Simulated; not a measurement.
**extra hole seeded on F (rock-salt LiF host)**

Method: PBE, PAW (plane waves to 420 eV). Set-up: 64-site cell; Γ-point k-points; start: hole seeded on F; zone-centre errors of half an eV possible; relaxed from one start, so a lower configuration may exist.

Neighbours after relaxation, in Å: of the F atom: Li 2.03, Li 2.03, Li 2.04, Li 2.04, Li 2.04, Li 2.04.

```tsv
charge	moment (μB)	point group	largest move off a lattice site (Å)
+1	1.0	Oh	0.01
```

Point groups are those of the whole cell at tolerances of 0.03 and 0.1 Å ("near" where only the looser one holds); none is given for unsettled states.

In this PBE run the hole isn't trapped on one atom: none holds more than 0.03 μB. PBE tends to spread holes out too far; in real LiF they self-trap on pairs of F atoms (V_k centres).

All states together cost roughly 2.6 core-minutes.
